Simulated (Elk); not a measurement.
Worked example: self-consistent single point of MoSeS (Amm2, 6 atoms in the cell) in Elk.

Level of theory: Elk 10.2.4 with PBEsol, all-electron FP-LAPW, Elk's shipped species files, default APW+lo basis.

The change in words: lattice scaled by 0.98. Reference geometry:
```
CELL_PARAMETERS angstrom
     19.39874     0.00000     0.00000
      0.00000     1.62448     2.81398
      0.00000    -1.62448     2.81398
ATOMIC_POSITIONS crystal
  Mo 0.00000 0.55593 0.55593
  Mo 0.50000 0.33295 0.33295
  Se 0.58657 0.66625 0.66625
  Se 0.41343 0.66625 0.66625
  S  0.07890 0.22260 0.22260
  S  0.92110 0.22260 0.22260
```

Reference input (self-consistent single point, DFT, PBEsol, all-electron FP-LAPW, Elk's shipped species files, default APW+lo basis): xctype = 22; rgkmax = 7; stype = 0; swidth = 0.0001 Ha; ngridk = 1 7 7; rmtscf = 0.89. This run's input differs from it in these lines:

```diff
@@ -22,5 +22,5 @@
 avec
-   19.3987400000    0.0000000000    0.0000000000
-    0.0000000000    1.6244850000    2.8139800000
-    0.0000000000   -1.6244850000    2.8139800000
+   19.0107650000    0.0000000000    0.0000000000
+    0.0000000000    1.5919950000    2.7577000000
+    0.0000000000   -1.5919950000    2.7577000000
```

Log, with long lists cut:

```
│ Self-consistent loop started │
│ Loop number : 1 │
 total energy                :     -13740.5627208
│ Loop number : 2 │
 total energy                :     -13741.5945427
RMS change in Kohn-Sham potential (target) :   0.3280265466     (  0.1000000000E-05)
Absolute change in total energy (target)   :    1.031821852     (  0.1000000000E-03)
│ Loop number : 3 │
 total energy                :     -13740.8985837
RMS change in Kohn-Sham potential (target) :   0.3237830435     (  0.1000000000E-05)
Absolute change in total energy (target)   :   0.4380034448     (  0.1000000000E-03)
│ Loop number : 4 │
   [... lines left out ...]
Absolute change in total energy (target)   :   0.9238737766E-04 (  0.1000000000E-03)
│ Loop number : 17 │
 total energy                :     -13749.5643665
RMS change in Kohn-Sham potential (target) :   0.5761510327E-06 (  0.1000000000E-05)
Absolute change in total energy (target)   :   0.1342341748E-03 (  0.1000000000E-03)
│ Loop number : 18 │
 total energy                :     -13749.5643990
RMS change in Kohn-Sham potential (target) :   0.4665563713E-06 (  0.1000000000E-05)
Absolute change in total energy (target)   :   0.1081769369E-05 (  0.1000000000E-03)
Convergence targets achieved

│ Loop number : 19 │

Energies :
 Fermi                       :     0.122403832723
 total energy                :     -13749.5644020

Density of states at Fermi energy :   0.8948126661E-05
 (states/Hartree/unit cell)

Estimated indirect band gap :   0.5443468105E-01
 from k-point     21 to k-point     17
Estimated direct band gap   :   0.5444309783E-01
 at k-point     17

Charges :
 core                        :    112.0000000
 valence                     :    72.00000000
 interstitial                :    13.40435732
 muffin-tins (core leakage)
  species :    1 (Mo)
   atom    1                 :    39.72343036     (  0.3053912348E-05)
   atom    2                 :    39.74916521     (  0.3066569231E-05)
  species :    2 (Se)
   atom    1                 :    31.77205832     (  0.3335170133E-03)
   atom    2                 :    31.77205832     (  0.3335170133E-03)
  species :    3 (S)
   atom    1                 :    13.78946523     (  0.3527255356E-03)
   atom    2                 :    13.78946523     (  0.3527255356E-03)
 total in muffin-tins        :    170.5956427
 total calculated charge     :    183.9799927
 total charge                :    184.0000000
 error                       :   0.2000730832E-01

│ Self-consistent loop stopped │
```

The run converged in 19 iterations. The count includes the last loop, which Elk runs after its targets are met. Against the reference run the total energy rises by 16.4 meV/atom and the gap on the mesh goes from 1.304 to 1.481 eV. The 7 × 7 in-plane mesh misses the K point, where such layers usually have band edges, so the true gaps can be well below these values and their change can differ.

The cell holds alternating MoS2 and MoSe2 layers, spaced much wider than in the bulk crystals. It comes from a database of computed structures (which also holds hypothetical and non-ambient phases and stackings), without a prior relaxation at this level. For this run, on top of that: lattice scaled by 0.98. Values depend on the basis (sphere radii, cutoffs, local orbitals), which need not be converged.

Cost on one core of a shared machine: roughly 2 min.
